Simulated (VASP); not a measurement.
## AlN: band gap against strain

AlN (wurtzite, P6_3mc, 10.387 Å³/atom and stress up to 0.06 GPa in the relaxed cell, c along z) under a strain ε along c (axis z), the other axes held. r2SCAN in VASP (plane waves, PAW), 600 eV, 12×12×6 Γ-centred mesh, Gaussian smearing 0.05 eV; ions are relaxed, or left where forces stay under 0.02 eV/Å, within the symmetry of each cell. Gaps are the smallest on the run's k-mesh, which can miss an edge that lies off it, without spin-orbit coupling; in all rows the valence edge lies at Γ and the conduction edge at Γ.

Here s stands for strain and Eg for gap.

| strain (%) | gap (eV) |
|---|---|
| 0.00 | 4.929 |
| 0.50 | 4.911 |
| 1.00 | 4.890 |
| 1.50 | 4.867 |
| 3.00 | ? |

Fit Eg of the 4 rows that show it with a straight line. Means: s 0.75000, Eg 4.8993. About the means, the sum of products is -0.051750 and the sum of squares of s is 1.2500; the slope is their ratio. Least squares gives Eg = 4.9303 - 0.04140·s. Residuals (row less fit): -0.0013, 0.0014, 0.0011, -0.0012; standard error 0.0018 (degrees of freedom: 2). Over these rows the gap moves by -4.1 ± 0.2 eV per unit strain.

### Question
What does the fit predict for Eg at s = 3.00, and how far is the calculated value from it?

### Answer
Eg = 4.9303 - 0.04140 × 3.0 = 4.8061 eV. The calculation gives 4.759 eV, 0.0471 eV below the prediction (27.7 % of the range of Eg in the table). The row lies outside the fitted rows, so this is an extrapolation. From the scatter of the fitted rows alone, a prediction at this place has a standard error of 0.0041 eV, so the miss is 11.5 times that.

A polynomial of degree 2 through the 6 other runs of the series gives 4.788 there. Rows are the converged runs of the series near zero and its far end, less any whose ions stayed unrelaxed beside relaxed ones; series whose fitted rows scatter by over a few per cent of the range, as at a crossing or softening among them, aren't shown in this form. Most that stay on the fit to the last digits aren't either.
